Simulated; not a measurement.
Structure of liquid or glassy (it is in mid-quench) Hf$_{12}$Al$_{32}$O$_{72}$ (periodic cell): The frame is taken from the quench, at a set temperature of 2392 K (mean kinetic temperature of the ramp that ends there 2614 K), run with the CHGNet potential and a short-range wall. O atoms were pushed apart under 1.9 Å during the dynamics, to hinder bonds among them. The volume is set by the preparation, not predicted. It is a model cell: composition and starting density were chosen by hand, and all elements were melted together. The stretch lasted under a few ps.

```
CELL_PARAMETERS angstrom
     11.01879     0.00000     0.00000
      0.00000    11.01879     0.00000
      0.00000     0.00000    11.01879
ATOMIC_POSITIONS crystal
  Hf 0.53755 0.20917 0.70241
  Hf 0.87829 0.08238 0.66329
  Hf 0.87920 0.87867 0.05211
  Hf 0.60600 0.77654 0.99972
  Hf 0.53570 0.08605 0.07310
  Hf 0.15502 0.48183 0.23224
  Hf 0.58482 0.22372 0.35739
  Hf 0.39223 0.54782 0.92975
  Hf 0.84626 0.02152 0.31803
  Hf 0.32715 0.90434 0.90662
  Hf 0.84228 0.44480 0.05226
  Hf 0.28222 0.17941 0.24648
  Al 0.29152 0.85418 0.55454
  Al 0.53868 0.36794 0.10621
  Al 0.88974 0.56619 0.69932
  Al 0.08849 0.69910 0.03923
  Al 0.02645 0.84155 0.53003
  Al 0.45523 0.51271 0.31147
  Al 0.03300 0.57556 0.50704
  Al 0.47623 0.73328 0.46138
  Al 0.34636 0.78188 0.13820
  Al 0.08568 0.10689 0.89808
  Al 0.60661 0.85215 0.26437
  Al 0.85777 0.84623 0.77859
  Al 0.81215 0.34637 0.56918
  Al 0.73659 0.71481 0.48025
  Al 0.51801 0.43693 0.55621
  Al 0.23441 0.37126 0.47427
  Al 0.23807 0.72900 0.33400
  Al 0.08773 0.44016 0.87567
  Al 0.22017 0.12038 0.69364
  Al 0.78692 0.48796 0.33835
  Al 0.50040 0.69390 0.72422
  Al 0.65964 0.45446 0.82254
  Al 0.98601 0.20759 0.13867
  Al 0.29102 0.28410 0.93221
  Al 0.14452 0.04865 0.42705
  Al 0.86365 0.70903 0.25489
  Al 0.04326 0.30606 0.63103
  Al 0.12421 0.94456 0.14446
  Al 0.55626 0.92635 0.69898
  Al 0.19515 0.68720 0.75739
  Al 0.31293 0.39435 0.71489
  Al 0.77349 0.14319 0.94531
  O  0.62201 0.77633 0.39831
  O  0.10127 0.68371 0.59593
  O  0.54908 0.29285 0.54451
  O  0.05796 0.85137 0.99104
  O  0.26430 0.43464 0.85579
  O  0.76287 0.63381 0.35896
  O  0.28167 0.92934 0.07940
  O  0.17609 0.85659 0.41534
  O  0.18772 0.56795 0.07939
  O  0.14242 0.27264 0.88965
  O  0.41773 0.36229 0.99228
  O  0.74168 0.47799 0.68226
  O  0.21492 0.01986 0.81665
  O  0.55975 0.40930 0.27503
  O  0.61430 0.20370 0.94784
  O  0.00389 0.99805 0.44735
  O  0.50482 0.40639 0.74635
  O  0.74614 0.33949 0.42612
  O  0.35502 0.58980 0.75891
  O  0.52642 0.91150 0.12123
  O  0.45367 0.83765 0.60686
  O  0.90687 0.05710 0.87574
  O  0.66791 0.04122 0.27747
  O  0.19164 0.76743 0.15962
  O  0.70337 0.22239 0.70868
  O  0.72966 0.91978 0.70909
  O  0.89750 0.78649 0.46500
  O  0.82682 0.45284 0.89243
  O  0.04970 0.09374 0.04472
  O  0.35157 0.40167 0.31045
  O  0.76201 0.81769 0.19793
  O  0.61148 0.65962 0.61223
  O  0.54753 0.56362 0.45303
  O  0.90288 0.70054 0.73207
  O  0.06848 0.40696 0.46982
  O  0.40472 0.81409 0.30323
  O  0.54383 0.81144 0.80636
  O  0.74111 0.01716 0.03282
  O  0.35596 0.62326 0.26422
  O  0.01328 0.45965 0.72436
  O  0.77532 0.78424 0.94202
  O  0.87517 0.52826 0.51616
  O  0.43753 0.14446 0.33166
  O  0.97707 0.93062 0.20691
  O  0.78293 0.05185 0.51011
  O  0.48507 0.03668 0.88476
  O  0.58163 0.59637 0.85830
  O  0.32013 0.17899 0.06889
  O  0.21445 0.00103 0.57568
  O  0.49534 0.05116 0.63809
  O  0.87513 0.53459 0.23375
  O  0.88504 0.17049 0.25968
  O  0.35707 0.44896 0.55713
  O  0.35125 0.22781 0.80157
  O  0.05912 0.15794 0.69688
  O  0.12483 0.29429 0.23975
  O  0.25625 0.81886 0.76178
  O  0.13241 0.61153 0.33538
  O  0.33065 0.68910 0.48504
  O  0.65209 0.44607 0.05680
  O  0.10748 0.63131 0.87588
  O  0.19814 0.32310 0.63826
  O  0.38137 0.72225 0.98675
  O  0.85258 0.26576 0.04437
  O  0.56548 0.70335 0.15061
  O  0.56572 0.22064 0.18796
  O  0.22257 0.19542 0.44149
  O  0.99082 0.93359 0.67975
  O  0.19960 0.02413 0.26185
  O  0.91790 0.23165 0.57010
  O  0.95086 0.69965 0.11856
  O  0.03765 0.38353 0.05302
```

Calculation: PBE, scalar-relativistic without spin-orbit coupling (plane waves to 420 eV, PAW). Sampling: the zone centre alone; Fermi-Dirac width 0.1 eV; no spin polarisation.

Question: What static pressure (without the ions' kinetic part) does the frame have on this sampling and cutoff?

Answer: 3.02 GPa

Question: Give the DFT forces beside those of the CHGNet potential, and the mean absolute difference of the components.

Answer: 
```json
[
 {"atom": "Hf1", "Fx": "-2.96", "Fy": "-1.37", "Fz": "3.04", "Fx CHGNet": "-2.97", "Fy CHGNet": "-1.28", "Fz CHGNet": "3.15"},
 {"atom": "Hf2", "Fx": "-1.67", "Fy": "-2.85", "Fz": "-1.75", "Fx CHGNet": "-1.16", "Fy CHGNet": "-2.44", "Fz CHGNet": "-1.21"},
 {"atom": "Hf3", "Fx": "1.12", "Fy": "2.03", "Fz": "0.42", "Fx CHGNet": "1.14", "Fy CHGNet": "1.48", "Fz CHGNet": "0.60"},
 {"atom": "Hf4", "Fx": "-1.69", "Fy": "-0.04", "Fz": "-0.36", "Fx CHGNet": "-1.76", "Fy CHGNet": "-0.40", "Fz CHGNet": "-0.44"},
 {"atom": "Hf5", "Fx": "0.64", "Fy": "-0.04", "Fz": "-2.83", "Fx CHGNet": "0.55", "Fy CHGNet": "0.75", "Fz CHGNet": "-2.59"},
 {"atom": "Hf6", "Fx": "1.91", "Fy": "-3.73", "Fz": "-4.32", "Fx CHGNet": "1.78", "Fy CHGNet": "-3.38", "Fz CHGNet": "-3.99"},
 {"atom": "Hf7", "Fx": "2.52", "Fy": "-0.81", "Fz": "1.89", "Fx CHGNet": "2.08", "Fy CHGNet": "-0.02", "Fz CHGNet": "1.69"},
 {"atom": "Hf8", "Fx": "1.04", "Fy": "-0.99", "Fz": "0.62", "Fx CHGNet": "1.28", "Fy CHGNet": "-1.63", "Fz CHGNet": "0.79"},
 {"atom": "Hf9", "Fx": "-0.36", "Fy": "-1.83", "Fz": "4.51", "Fx CHGNet": "-0.23", "Fy CHGNet": "-1.71", "Fz CHGNet": "3.64"},
 {"atom": "Hf10", "Fx": "2.09", "Fy": "3.17", "Fz": "-1.11", "Fx CHGNet": "1.96", "Fy CHGNet": "3.19", "Fz CHGNet": "-0.54"},
 {"atom": "Hf11", "Fx": "0.96", "Fy": "-1.54", "Fz": "4.67", "Fx CHGNet": "0.86", "Fy CHGNet": "-1.31", "Fz CHGNet": "4.55"},
 {"atom": "Hf12", "Fx": "-0.28", "Fy": "2.15", "Fz": "0.77", "Fx CHGNet": "-0.06", "Fy CHGNet": "1.69", "Fz CHGNet": "0.61"},
 {"atom": "Al13", "Fx": "-0.04", "Fy": "-0.37", "Fz": "-0.17", "Fx CHGNet": "-0.18", "Fy CHGNet": "-0.35", "Fz CHGNet": "0.15"},
 {"atom": "Al14", "Fx": "-1.01", "Fy": "-3.45", "Fz": "1.93", "Fx CHGNet": "-1.68", "Fy CHGNet": "-3.14", "Fz CHGNet": "1.75"},
 {"atom": "Al15", "Fx": "-3.09", "Fy": "-7.35", "Fz": "-1.17", "Fx CHGNet": "-2.64", "Fy CHGNet": "-6.76", "Fz CHGNet": "-1.16"},
 {"atom": "Al16", "Fx": "1.96", "Fy": "-0.86", "Fz": "-0.04", "Fx CHGNet": "1.66", "Fy CHGNet": "-0.75", "Fz CHGNet": "0.12"},
 {"atom": "Al17", "Fx": "0.80", "Fy": "2.85", "Fz": "0.63", "Fx CHGNet": "0.88", "Fy CHGNet": "2.68", "Fz CHGNet": "0.67"},
 {"atom": "Al18", "Fx": "0.68", "Fy": "3.42", "Fz": "2.20", "Fx CHGNet": "0.79", "Fy CHGNet": "3.41", "Fz CHGNet": "1.91"},
 {"atom": "Al19", "Fx": "0.58", "Fy": "-2.41", "Fz": "-2.97", "Fx CHGNet": "0.09", "Fy CHGNet": "-2.32", "Fz CHGNet": "-2.79"},
 {"atom": "Al20", "Fx": "2.22", "Fy": "-0.87", "Fz": "-0.62", "Fx CHGNet": "2.06", "Fy CHGNet": "-0.75", "Fz CHGNet": "-0.46"},
 {"atom": "Al21", "Fx": "2.80", "Fy": "0.00", "Fz": "2.92", "Fx CHGNet": "2.53", "Fy CHGNet": "0.00", "Fz CHGNet": "2.35"},
 {"atom": "Al22", "Fx": "-0.62", "Fy": "0.80", "Fz": "-3.29", "Fx CHGNet": "-0.45", "Fy CHGNet": "0.61", "Fz CHGNet": "-3.30"},
 {"atom": "Al23", "Fx": "-1.82", "Fy": "0.73", "Fz": "-2.32", "Fx CHGNet": "-1.31", "Fy CHGNet": "0.31", "Fz CHGNet": "-2.61"},
 {"atom": "Al24", "Fx": "-0.41", "Fy": "-0.37", "Fz": "-1.84", "Fx CHGNet": "-0.33", "Fy CHGNet": "-0.40", "Fz CHGNet": "-1.64"},
 {"atom": "Al25", "Fx": "-3.03", "Fy": "1.97", "Fz": "0.39", "Fx CHGNet": "-2.50", "Fy CHGNet": "1.66", "Fz CHGNet": "0.85"},
 {"atom": "Al26", "Fx": "-0.14", "Fy": "0.37", "Fz": "4.80", "Fx CHGNet": "0.33", "Fy CHGNet": "0.23", "Fz CHGNet": "4.40"},
 {"atom": "Al27", "Fx": "-0.54", "Fy": "5.61", "Fz": "0.73", "Fx CHGNet": "-0.61", "Fy CHGNet": "5.11", "Fz CHGNet": "1.02"},
 {"atom": "Al28", "Fx": "0.71", "Fy": "-2.48", "Fz": "-0.40", "Fx CHGNet": "0.48", "Fy CHGNet": "-2.34", "Fz CHGNet": "-0.39"},
 {"atom": "Al29", "Fx": "3.06", "Fy": "0.53", "Fz": "0.55", "Fx CHGNet": "2.37", "Fy CHGNet": "0.50", "Fz CHGNet": "0.28"},
 {"atom": "Al30", "Fx": "0.46", "Fy": "-0.29", "Fz": "2.30", "Fx CHGNet": "0.70", "Fy CHGNet": "-0.30", "Fz CHGNet": "1.97"},
 {"atom": "Al31", "Fx": "0.32", "Fy": "0.09", "Fz": "-0.78", "Fx CHGNet": "0.26", "Fy CHGNet": "0.05", "Fz CHGNet": "-0.78"},
 {"atom": "Al32", "Fx": "-3.25", "Fy": "-4.66", "Fz": "5.35", "Fx CHGNet": "-3.29", "Fy CHGNet": "-4.64", "Fz CHGNet": "5.20"},
 {"atom": "Al33", "Fx": "0.82", "Fy": "-3.07", "Fz": "-2.39", "Fx CHGNet": "0.54", "Fy CHGNet": "-3.19", "Fz CHGNet": "-1.89"},
 {"atom": "Al34", "Fx": "0.48", "Fy": "0.68", "Fz": "-0.29", "Fx CHGNet": "0.27", "Fy CHGNet": "0.65", "Fz CHGNet": "-0.26"},
 {"atom": "Al35", "Fx": "0.42", "Fy": "3.02", "Fz": "-0.12", "Fx CHGNet": "0.31", "Fy CHGNet": "2.92", "Fz CHGNet": "-0.28"},
 {"atom": "Al36", "Fx": "1.18", "Fy": "-1.68", "Fz": "2.75", "Fx CHGNet": "1.24", "Fy CHGNet": "-1.32", "Fz CHGNet": "2.59"},
 {"atom": "Al37", "Fx": "2.80", "Fy": "-0.33", "Fz": "0.00", "Fx CHGNet": "2.58", "Fy CHGNet": "-0.26", "Fz CHGNet": "-0.13"},
 {"atom": "Al38", "Fx": "0.22", "Fy": "-2.03", "Fz": "0.25", "Fx CHGNet": "0.51", "Fy CHGNet": "-1.66", "Fz CHGNet": "0.37"},
 {"atom": "Al39", "Fx": "0.82", "Fy": "1.13", "Fz": "-0.47", "Fx CHGNet": "0.63", "Fy CHGNet": "1.09", "Fz CHGNet": "-0.35"},
 {"atom": "Al40", "Fx": "1.06", "Fy": "-1.07", "Fz": "-1.33", "Fx CHGNet": "0.99", "Fy CHGNet": "-1.09", "Fz CHGNet": "-1.40"},
 {"atom": "Al41", "Fx": "2.63", "Fy": "0.28", "Fz": "0.34", "Fx CHGNet": "2.37", "Fy CHGNet": "0.47", "Fz CHGNet": "0.59"},
 {"atom": "Al42", "Fx": "-2.12", "Fy": "-3.69", "Fz": "-1.77", "Fx CHGNet": "-1.96", "Fy CHGNet": "-3.96", "Fz CHGNet": "-1.50"},
 {"atom": "Al43", "Fx": "3.54", "Fy": "-0.04", "Fz": "-1.59", "Fx CHGNet": "3.24", "Fy CHGNet": "0.02", "Fz CHGNet": "-1.29"},
 {"atom": "Al44", "Fx": "-0.05", "Fy": "1.48", "Fz": "0.94", "Fx CHGNet": "0.09", "Fy CHGNet": "1.74", "Fz CHGNet": "0.82"},
 {"atom": "O45", "Fx": "-1.95", "Fy": "3.17", "Fz": "0.99", "Fx CHGNet": "-2.43", "Fy CHGNet": "3.27", "Fz CHGNet": "1.03"},
 {"atom": "O46", "Fx": "0.68", "Fy": "1.01", "Fz": "1.31", "Fx CHGNet": "0.83", "Fy CHGNet": "1.16", "Fz CHGNet": "1.25"},
 {"atom": "O47", "Fx": "-0.02", "Fy": "-2.64", "Fz": "-2.46", "Fx CHGNet": "0.05", "Fy CHGNet": "-2.71", "Fz CHGNet": "-2.68"},
 {"atom": "O48", "Fx": "-0.50", "Fy": "1.25", "Fz": "-0.57", "Fx CHGNet": "-0.47", "Fy CHGNet": "1.61", "Fz CHGNet": "-0.52"},
 {"atom": "O49", "Fx": "-2.32", "Fy": "1.28", "Fz": "1.78", "Fx CHGNet": "-2.41", "Fy CHGNet": "1.44", "Fz CHGNet": "1.75"},
 {"atom": "O50", "Fx": "-0.51", "Fy": "0.82", "Fz": "-1.35", "Fx CHGNet": "-0.89", "Fy CHGNet": "0.77", "Fz CHGNet": "-0.78"},
 {"atom": "O51", "Fx": "1.26", "Fy": "0.89", "Fz": "-2.62", "Fx CHGNet": "1.32", "Fy CHGNet": "0.41", "Fz CHGNet": "-2.82"},
 {"atom": "O52", "Fx": "-0.46", "Fy": "-1.04", "Fz": "2.20", "Fx CHGNet": "-0.03", "Fy CHGNet": "-1.24", "Fz CHGNet": "2.09"},
 {"atom": "O53", "Fx": "0.48", "Fy": "-1.22", "Fz": "-0.40", "Fx CHGNet": "0.54", "Fy CHGNet": "-1.19", "Fz CHGNet": "-0.29"},
 {"atom": "O54", "Fx": "-3.19", "Fy": "-2.07", "Fz": "-0.33", "Fx CHGNet": "-3.24", "Fy CHGNet": "-2.00", "Fz CHGNet": "-0.50"},
 {"atom": "O55", "Fx": "1.81", "Fy": "3.66", "Fz": "2.01", "Fx CHGNet": "1.80", "Fy CHGNet": "3.57", "Fz CHGNet": "2.15"},
 {"atom": "O56", "Fx": "1.14", "Fy": "-1.99", "Fz": "-0.39", "Fx CHGNet": "1.17", "Fy CHGNet": "-1.85", "Fz CHGNet": "-0.32"},
 {"atom": "O57", "Fx": "-1.43", "Fy": "1.76", "Fz": "3.08", "Fx CHGNet": "-1.37", "Fy CHGNet": "1.73", "Fz CHGNet": "3.15"},
 {"atom": "O58", "Fx": "2.69", "Fy": "-0.78", "Fz": "-1.57", "Fx CHGNet": "3.43", "Fy CHGNet": "-1.07", "Fz CHGNet": "-1.27"},
 {"atom": "O59", "Fx": "1.77", "Fy": "0.23", "Fz": "-0.21", "Fx CHGNet": "1.89", "Fy CHGNet": "-0.13", "Fz CHGNet": "-0.11"},
 {"atom": "O60", "Fx": "-2.04", "Fy": "0.10", "Fz": "0.13", "Fx CHGNet": "-2.41", "Fy CHGNet": "0.20", "Fz CHGNet": "0.15"},
 {"atom": "O61", "Fx": "0.61", "Fy": "-0.12", "Fz": "-0.67", "Fx CHGNet": "0.64", "Fy CHGNet": "-0.30", "Fz CHGNet": "-0.81"},
 {"atom": "O62", "Fx": "0.12", "Fy": "1.92", "Fz": "-1.81", "Fx CHGNet": "0.23", "Fy CHGNet": "1.79", "Fz CHGNet": "-1.83"},
 {"atom": "O63", "Fx": "-0.14", "Fy": "3.10", "Fz": "-1.30", "Fx CHGNet": "-0.37", "Fy CHGNet": "3.19", "Fz CHGNet": "-1.47"},
 {"atom": "O64", "Fx": "0.46", "Fy": "-0.34", "Fz": "-1.05", "Fx CHGNet": "0.38", "Fy CHGNet": "-0.25", "Fz CHGNet": "-1.00"},
 {"atom": "O65", "Fx": "-1.20", "Fy": "-1.37", "Fz": "-1.55", "Fx CHGNet": "-1.21", "Fy CHGNet": "-1.71", "Fz CHGNet": "-1.76"},
 {"atom": "O66", "Fx": "-0.56", "Fy": "0.72", "Fz": "-1.34", "Fx CHGNet": "-0.55", "Fy CHGNet": "0.67", "Fz CHGNet": "-1.49"},
 {"atom": "O67", "Fx": "-1.02", "Fy": "-1.15", "Fz": "0.81", "Fx CHGNet": "-0.74", "Fy CHGNet": "-1.24", "Fz CHGNet": "1.10"},
 {"atom": "O68", "Fx": "-2.26", "Fy": "0.44", "Fz": "2.51", "Fx CHGNet": "-1.77", "Fy CHGNet": "0.06", "Fz CHGNet": "2.50"},
 {"atom": "O69", "Fx": "5.18", "Fy": "-0.09", "Fz": "0.57", "Fx CHGNet": "4.89", "Fy CHGNet": "0.05", "Fz CHGNet": "0.34"},
 {"atom": "O70", "Fx": "0.46", "Fy": "0.61", "Fz": "0.68", "Fx CHGNet": "0.56", "Fy CHGNet": "0.36", "Fz CHGNet": "0.82"},
 {"atom": "O71", "Fx": "-2.22", "Fy": "-2.00", "Fz": "-1.41", "Fx CHGNet": "-2.44", "Fy CHGNet": "-2.06", "Fz CHGNet": "-1.11"},
 {"atom": "O72", "Fx": "-1.14", "Fy": "1.68", "Fz": "-5.39", "Fx CHGNet": "-1.19", "Fy CHGNet": "1.55", "Fz CHGNet": "-4.98"},
 {"atom": "O73", "Fx": "0.91", "Fy": "-0.89", "Fz": "3.49", "Fx CHGNet": "0.94", "Fy CHGNet": "-0.56", "Fz CHGNet": "3.52"},
 {"atom": "O74", "Fx": "-6.27", "Fy": "-3.21", "Fz": "0.95", "Fx CHGNet": "-6.54", "Fy CHGNet": "-3.16", "Fz CHGNet": "0.86"},
 {"atom": "O75", "Fx": "0.32", "Fy": "1.48", "Fz": "0.05", "Fx CHGNet": "0.18", "Fy CHGNet": "1.44", "Fz CHGNet": "0.08"},
 {"atom": "O76", "Fx": "1.00", "Fy": "2.21", "Fz": "0.70", "Fx CHGNet": "0.87", "Fy CHGNet": "1.65", "Fz CHGNet": "-0.23"},
 {"atom": "O77", "Fx": "-2.60", "Fy": "-2.36", "Fz": "-2.63", "Fx CHGNet": "-2.04", "Fy CHGNet": "-1.68", "Fz CHGNet": "-1.72"},
 {"atom": "O78", "Fx": "-0.45", "Fy": "6.39", "Fz": "1.95", "Fx CHGNet": "-0.53", "Fy CHGNet": "6.10", "Fz CHGNet": "1.78"},
 {"atom": "O79", "Fx": "1.76", "Fy": "1.90", "Fz": "0.79", "Fx CHGNet": "1.46", "Fy CHGNet": "1.70", "Fz CHGNet": "0.96"},
 {"atom": "O80", "Fx": "0.58", "Fy": "2.16", "Fz": "0.17", "Fx CHGNet": "0.35", "Fy CHGNet": "1.84", "Fz CHGNet": "0.21"},
 {"atom": "O81", "Fx": "-0.86", "Fy": "1.69", "Fz": "4.06", "Fx CHGNet": "-0.75", "Fy CHGNet": "1.97", "Fz CHGNet": "4.11"},
 {"atom": "O82", "Fx": "-0.48", "Fy": "-1.20", "Fz": "1.06", "Fx CHGNet": "-0.65", "Fy CHGNet": "-1.42", "Fz CHGNet": "1.03"},
 {"atom": "O83", "Fx": "-1.45", "Fy": "-1.07", "Fz": "-2.51", "Fx CHGNet": "-1.16", "Fy CHGNet": "-0.63", "Fz CHGNet": "-2.05"},
 {"atom": "O84", "Fx": "0.32", "Fy": "-1.68", "Fz": "0.01", "Fx CHGNet": "0.30", "Fy CHGNet": "-1.55", "Fz CHGNet": "-0.09"},
 {"atom": "O85", "Fx": "1.19", "Fy": "-0.33", "Fz": "-1.73", "Fx CHGNet": "0.92", "Fy CHGNet": "-0.23", "Fz CHGNet": "-1.70"},
 {"atom": "O86", "Fx": "1.70", "Fy": "0.13", "Fz": "1.47", "Fx CHGNet": "1.29", "Fy CHGNet": "0.10", "Fz CHGNet": "0.95"},
 {"atom": "O87", "Fx": "-2.03", "Fy": "-1.19", "Fz": "1.09", "Fx CHGNet": "-1.78", "Fy CHGNet": "-0.91", "Fz CHGNet": "1.03"},
 {"atom": "O88", "Fx": "-1.34", "Fy": "-0.16", "Fz": "0.44", "Fx CHGNet": "-1.55", "Fy CHGNet": "0.00", "Fz CHGNet": "0.29"},
 {"atom": "O89", "Fx": "0.44", "Fy": "0.15", "Fz": "-0.96", "Fx CHGNet": "0.70", "Fy CHGNet": "-0.06", "Fz CHGNet": "-0.78"},
 {"atom": "O90", "Fx": "-2.07", "Fy": "-2.92", "Fz": "1.55", "Fx CHGNet": "-1.79", "Fy CHGNet": "-3.08", "Fz CHGNet": "1.41"},
 {"atom": "O91", "Fx": "-1.77", "Fy": "0.02", "Fz": "1.72", "Fx CHGNet": "-1.68", "Fy CHGNet": "0.34", "Fz CHGNet": "1.62"},
 {"atom": "O92", "Fx": "0.54", "Fy": "-0.13", "Fz": "-0.20", "Fx CHGNet": "0.46", "Fy CHGNet": "-0.19", "Fz CHGNet": "0.09"},
 {"atom": "O93", "Fx": "1.56", "Fy": "0.20", "Fz": "0.49", "Fx CHGNet": "1.67", "Fy CHGNet": "0.11", "Fz CHGNet": "0.34"},
 {"atom": "O94", "Fx": "-0.27", "Fy": "2.22", "Fz": "-0.66", "Fx CHGNet": "-0.27", "Fy CHGNet": "2.12", "Fz CHGNet": "-0.66"},
 {"atom": "O95", "Fx": "3.85", "Fy": "-1.83", "Fz": "-5.04", "Fx CHGNet": "4.08", "Fy CHGNet": "-1.95", "Fz CHGNet": "-5.57"},
 {"atom": "O96", "Fx": "1.69", "Fy": "2.18", "Fz": "-1.13", "Fx CHGNet": "1.55", "Fy CHGNet": "1.81", "Fz CHGNet": "-0.95"},
 {"atom": "O97", "Fx": "-1.00", "Fy": "-1.16", "Fz": "0.79", "Fx CHGNet": "-0.77", "Fy CHGNet": "-1.09", "Fz CHGNet": "0.50"},
 {"atom": "O98", "Fx": "0.68", "Fy": "-0.62", "Fz": "-4.76", "Fx CHGNet": "0.44", "Fy CHGNet": "-0.62", "Fz CHGNet": "-4.90"},
 {"atom": "O99", "Fx": "0.85", "Fy": "-0.44", "Fz": "1.90", "Fx CHGNet": "0.89", "Fy CHGNet": "-0.17", "Fz CHGNet": "1.75"},
 {"atom": "O100", "Fx": "-0.09", "Fy": "-1.00", "Fz": "-0.75", "Fx CHGNet": "-0.15", "Fy CHGNet": "-0.95", "Fz CHGNet": "-0.61"},
 {"atom": "O101", "Fx": "1.74", "Fy": "1.51", "Fz": "-1.19", "Fx CHGNet": "1.81", "Fy CHGNet": "1.41", "Fz CHGNet": "-1.27"},
 {"atom": "O102", "Fx": "-3.73", "Fy": "1.21", "Fz": "4.31", "Fx CHGNet": "-3.14", "Fy CHGNet": "1.16", "Fz CHGNet": "4.07"},
 {"atom": "O103", "Fx": "-2.78", "Fy": "1.74", "Fz": "1.39", "Fx CHGNet": "-2.43", "Fy CHGNet": "1.96", "Fz CHGNet": "1.20"},
 {"atom": "O104", "Fx": "3.06", "Fy": "2.02", "Fz": "-1.87", "Fx CHGNet": "3.44", "Fy CHGNet": "1.97", "Fz CHGNet": "-1.90"},
 {"atom": "O105", "Fx": "-0.21", "Fy": "-1.12", "Fz": "0.55", "Fx CHGNet": "-0.12", "Fy CHGNet": "-1.15", "Fz CHGNet": "0.45"},
 {"atom": "O106", "Fx": "0.60", "Fy": "-0.81", "Fz": "-0.20", "Fx CHGNet": "0.58", "Fy CHGNet": "-0.67", "Fz CHGNet": "-0.16"},
 {"atom": "O107", "Fx": "0.26", "Fy": "1.01", "Fz": "-0.12", "Fx CHGNet": "0.06", "Fy CHGNet": "1.14", "Fz CHGNet": "-0.20"},
 {"atom": "O108", "Fx": "-0.89", "Fy": "-2.40", "Fz": "-0.44", "Fx CHGNet": "-0.82", "Fy CHGNet": "-2.49", "Fz CHGNet": "-0.34"},
 {"atom": "O109", "Fx": "0.52", "Fy": "-1.24", "Fz": "-0.60", "Fx CHGNet": "0.67", "Fy CHGNet": "-0.72", "Fz CHGNet": "-0.52"},
 {"atom": "O110", "Fx": "0.42", "Fy": "1.75", "Fz": "-5.49", "Fx CHGNet": "0.23", "Fy CHGNet": "1.34", "Fz CHGNet": "-5.41"},
 {"atom": "O111", "Fx": "-0.42", "Fy": "0.93", "Fz": "-0.32", "Fx CHGNet": "-0.33", "Fy CHGNet": "0.90", "Fz CHGNet": "-0.57"},
 {"atom": "O112", "Fx": "-1.94", "Fy": "-2.47", "Fz": "0.10", "Fx CHGNet": "-2.10", "Fy CHGNet": "-2.25", "Fz CHGNet": "0.05"},
 {"atom": "O113", "Fx": "-1.02", "Fy": "1.08", "Fz": "1.40", "Fx CHGNet": "-0.91", "Fy CHGNet": "1.46", "Fz CHGNet": "1.42"},
 {"atom": "O114", "Fx": "-0.70", "Fy": "3.44", "Fz": "-0.76", "Fx CHGNet": "-0.73", "Fy CHGNet": "2.96", "Fz CHGNet": "-0.73"},
 {"atom": "O115", "Fx": "-1.01", "Fy": "0.32", "Fz": "-0.23", "Fx CHGNet": "-1.13", "Fy CHGNet": "0.45", "Fz CHGNet": "-0.34"},
 {"atom": "O116", "Fx": "-1.05", "Fy": "2.59", "Fz": "-0.54", "Fx CHGNet": "-1.18", "Fy CHGNet": "2.34", "Fz CHGNet": "-0.64"}
]
```
(forces in eV/Å)
Mean absolute difference 0.198 eV/Å against an r.m.s. DFT component of 1.95 eV/Å.
